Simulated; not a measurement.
**How well does each level of theory give the band gap of Ca2ZnN2 (I4/mmm, No. 139)?**

Reference value: 1.6 eV (measured, temperature not stated, not corrected to a static lattice; as tabulated in Kumar and Gautam (2023), arXiv:2209.12458).

```json
[
 {"level (code)": "LDA", "value (eV)": "0.71 (indirect)", "cell (Å³/atom)": "16.26", "difference (eV)": "-0.89"},
 {"level (code)": "PBE", "value (eV)": "0.77", "cell (Å³/atom)": "16.27", "difference (eV)": "-0.83"},
 {"level (code)": "PBEsol", "value (eV)": "0.67", "cell (Å³/atom)": "15.63", "difference (eV)": "-0.93"},
 {"level (code)": "PBE-D3(BJ)", "value (eV)": "0.69", "cell (Å³/atom)": "15.70", "difference (eV)": "-0.91"},
 {"level (code)": "PBE-D4", "value (eV)": "0.72", "cell (Å³/atom)": "15.84", "difference (eV)": "-0.88"},
 {"level (code)": "r²SCAN", "value (eV)": "1.01", "cell (Å³/atom)": "15.95", "difference (eV)": "-0.59"},
 {"level (code)": "r²SCAN-D4", "value (eV)": "0.99", "cell (Å³/atom)": "15.80", "difference (eV)": "-0.61"},
 {"level (code)": "r²SCAN+rVV10", "value (eV)": "0.95", "cell (Å³/atom)": "15.78", "difference (eV)": "-0.65"},
 {"level (code)": "HSE06", "value (eV)": "1.65", "cell (Å³/atom)": "15.95", "difference (eV)": "+0.05"},
 {"level (code)": "PBE0", "value (eV)": "2.35", "cell (Å³/atom)": "15.95", "difference (eV)": "+0.75"}
]
```

Of the ranked levels HSE06 (+0.05 eV) comes nearest. Once the reference is moved by up to 0.15 eV (a margin picked here for doubts on the reference and the settings, and for temperature and zero-point motion) and values within 0.03 eV count as equal, the farthest can be PBEsol (-0.93 eV), PBE-D3(BJ) (-0.91 eV) or PBE0 (+0.75 eV). Of the ranked levels only HSE06 lands within 0.3 eV.

Density-functional gaps are differences of (generalised) Kohn–Sham levels of a static lattice; semilocal ones lie below quasiparticle gaps as a rule. Measured gaps hold zero-point and thermal shifts unless a correction is named.  PBE, PBEsol, PBE-D3(BJ), PBE-D4, r²SCAN, r²SCAN-D4, r²SCAN+rVV10, HSE06, PBE0: the gap is read on the k mesh or supercell of the run alone and can be too large. Values are at the level's own equilibrium cell; LDA at the measured cell; HSE06 at the r²SCAN cell; PBE0 at the r²SCAN cell. Cutoffs and k meshes differ between the levels. The program's density-functional and Hartree–Fock values are scalar-relativistic unless marked +SOC, with PAW data made under PBE.

Differences are worked out from the printed values.

The program is a quantum-chemistry and plane-wave code.
